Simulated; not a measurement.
Structure of liquid or glassy (it is in mid-quench) Al$_{32}$O$_{24}$N$_{16}$ (periodic cell): The frame is taken from the quench, at a set temperature of 1440 K (mean kinetic temperature of the ramp that ends there 1769 K), run with the CHGNet potential and a short-range wall. O and N atoms were pushed apart under 1.9 Å during the dynamics, to hinder bonds among them. The volume is set by the preparation, not predicted. It is a model cell: composition and starting density were chosen by hand, and all elements were melted together. The stretch lasted under a few ps.

```
Al4N2O3
1.0
    9.53014     0.00000     0.00000
    0.00000     9.53014     0.00000
    0.00000     0.00000     9.53014
Al O N
32 24 16
Direct
  0.80787   0.96830   0.62597
  0.34142   0.15866   0.57146
  0.78766   0.49882   0.18568
  0.82232   0.36047   0.47205
  0.27984   0.28821   0.86250
  0.01781   0.23501   0.65639
  0.38785   0.56345   0.93244
  0.68732   0.86800   0.24085
  0.95643   0.96151   0.41406
  0.42351   0.50041   0.59530
  0.53632   0.94172   0.51129
  0.02805   0.78009   0.95578
  0.49334   0.63495   0.31438
  0.69419   0.14889   0.28657
  0.35294   0.14145   0.28302
  0.95309   0.05910   0.11809
  0.25175   0.78084   0.51280
  0.28049   0.58579   0.19616
  0.49873   0.35824   0.09614
  0.05539   0.48905   0.93467
  0.01825   0.73754   0.67112
  0.47967   0.82374   0.74618
  0.74521   0.64533   0.50916
  0.82942   0.28086   0.98580
  0.67320   0.74712   0.96968
  0.22569   0.98756   0.76957
  0.02338   0.49772   0.41759
  0.54319   0.30528   0.81199
  0.46498   0.02320   0.00774
  0.11895   0.33792   0.15846
  0.79467   0.51504   0.80037
  0.19779   0.85616   0.22617
  0.52233   0.52547   0.45262
  0.46903   0.27047   0.64439
  0.10207   0.87288   0.77506
  0.05526   0.16642   0.20127
  0.82608   0.10057   0.00275
  0.58994   0.89423   0.06848
  0.91500   0.07397   0.54255
  0.11079   0.87572   0.39082
  0.76227   0.48947   0.61467
  0.69529   0.34318   0.88082
  0.36048   0.31333   0.21415
  0.31879   0.01492   0.14874
  0.04859   0.89762   0.09948
  0.19371   0.70146   0.04680
  0.23510   0.14891   0.41448
  0.53147   0.03271   0.33352
  0.39250   0.70494   0.63331
  0.40700   0.43423   0.79730
  0.69219   0.22467   0.45785
  0.17135   0.47859   0.28298
  0.85953   0.79981   0.55190
  0.36712   0.91718   0.87179
  0.75558   0.70418   0.13258
  0.00515   0.33669   0.50486
  0.10919   0.63036   0.55705
  0.84410   0.53122   0.37313
  0.91653   0.67373   0.81908
  0.32839   0.73655   0.32651
  0.82503   0.99940   0.27299
  0.62221   0.76608   0.38896
  0.91343   0.33991   0.76102
  0.69419   0.32591   0.17675
  0.56780   0.64730   0.84823
  0.43854   0.53530   0.10881
  0.19394   0.37947   0.98610
  0.47734   0.21089   0.95560
  0.95565   0.43721   0.08229
  0.19281   0.18715   0.71297
  0.62993   0.94931   0.69509
  0.33793   0.94619   0.58714
```

Level of theory: PBE, scalar-relativistic without spin-orbit coupling (plane waves to 420 eV, PAW). Sampling: the zone centre alone; Fermi-Dirac width 0.1 eV; no spin polarisation.

Question: What static pressure (without the ions' kinetic part) does the frame have on this sampling and cutoff?

Answer: 0.66 GPa

Question: Give the forces on the atoms.

Answer: 
```csv
atom,Fx,Fy,Fz
Al1,-4.66,-1.92,2.81
Al2,-2.60,-1.42,-0.36
Al3,1.94,0.27,0.70
Al4,-3.80,-0.64,1.45
Al5,1.46,-2.28,-1.80
Al6,0.39,-0.14,-0.70
Al7,1.26,2.10,-0.71
Al8,-0.17,-1.09,-0.75
Al9,-0.12,-0.77,-3.25
Al10,-0.17,1.01,2.17
Al11,-0.59,-1.10,-1.45
Al12,1.60,0.06,0.17
Al13,1.29,2.20,0.56
Al14,-0.29,2.06,1.60
Al15,0.32,-0.31,-1.42
Al16,-1.79,-2.99,1.13
Al17,0.54,-1.37,-1.59
Al18,-1.96,1.69,-0.74
Al19,1.40,-3.16,2.71
Al20,-1.74,-0.52,-1.95
Al21,-1.37,-0.55,-0.57
Al22,0.62,-0.32,0.26
Al23,-0.76,0.07,-3.07
Al24,0.46,1.09,0.35
Al25,-0.88,0.46,1.30
Al26,4.44,2.96,-2.32
Al27,4.62,2.95,0.71
Al28,-0.11,-1.85,-2.64
Al29,-2.15,-0.84,0.61
Al30,0.24,-0.67,0.94
Al31,-0.23,-2.88,-1.99
Al32,1.79,1.28,-1.41
O33,-0.08,-1.81,-0.04
O34,0.04,-0.21,-1.90
O35,-4.08,-2.82,1.20
O36,2.02,3.28,0.56
O37,0.34,0.06,-1.41
O38,0.51,0.36,-0.50
O39,2.50,2.56,2.46
O40,-0.12,0.25,-0.25
O41,-1.38,1.99,0.99
O42,0.73,3.87,0.00
O43,0.49,-2.39,0.38
O44,0.13,-1.01,-0.36
O45,-0.80,0.20,-0.81
O46,-0.10,-1.79,-0.80
O47,1.40,0.87,2.08
O48,0.17,1.49,0.01
O49,-0.53,-3.32,-0.24
O50,-1.99,1.92,-0.13
O51,1.91,0.69,-0.35
O52,-3.46,-1.30,1.30
O53,1.58,1.14,0.90
O54,0.75,0.84,0.93
O55,0.32,-1.48,-0.70
O56,-0.14,-0.03,-1.66
N57,1.65,-0.64,-1.28
N58,-0.38,-0.18,-1.31
N59,0.05,-0.52,3.84
N60,-1.07,-1.13,-1.90
N61,0.30,-0.12,-0.02
N62,0.43,0.48,1.47
N63,0.79,1.55,4.39
N64,-1.11,-0.53,-1.42
N65,0.15,1.29,0.15
N66,1.63,2.44,1.21
N67,1.32,1.82,0.35
N68,-2.80,-0.89,0.36
N69,-3.60,-0.05,0.47
N70,1.71,-1.79,1.89
N71,0.16,-0.26,-1.52
N72,1.60,1.80,0.87
```
(forces in eV/Å)
